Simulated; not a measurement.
The reference is Hf$_{3}$N$_{4}$ (space group I-43d, No. 220).

```
CELL_PARAMETERS angstrom
     -3.36712     3.36712     3.36712
      3.36712    -3.36712     3.36712
      3.36712     3.36712    -3.36712
ATOMIC_POSITIONS crystal
  Hf 0.87500 0.25000 0.12500
  Hf 0.75000 0.37500 0.62500
  Hf 0.62500 0.75000 0.37500
  Hf 0.25000 0.12500 0.87500
  Hf 0.12500 0.87500 0.25000
  Hf 0.37500 0.62500 0.75000
  N  0.50000 0.00000 0.63303
  N  0.00000 0.13303 0.50000
  N  0.86697 0.86697 0.86697
  N  0.13303 0.50000 0.00000
  N  0.00000 0.63303 0.50000
  N  0.50000 0.00000 0.13303
  N  0.63303 0.50000 0.00000
  N  0.36697 0.36697 0.36697
```

Cartesian axes are those of the cell as printed.

The values are results of PBE, PAW, 420 eV (no spin-orbit coupling), not measurements.

Before the change:

Pressure: 0.00 GPa
Shortest interatomic distance: 4.183 bohr
Band gap: 1.04 eV

Modification: a pure shear with ε_xy = ε_yx = 0.0188, atoms relaxed at fixed cell.

### Question
Predict the new pressure, energy relative to the base, largest internal atomic displacement, shortest interatomic distance and band gap.

### Answer
The pressure (mean of the normal stresses, compression positive) goes from zero to 0.78 GPa; the energy grows by 5.2 meV/atom; the largest internal atomic displacement is 0.047 Å; the shortest interatomic distance falls by 0.038 bohr to 4.145 bohr; the band gap remains 1.04 eV.

With Hf present, leaving out spin-orbit coupling can change the band edges. The cells carry an imposed strain or load. No phonon test of stability was made.
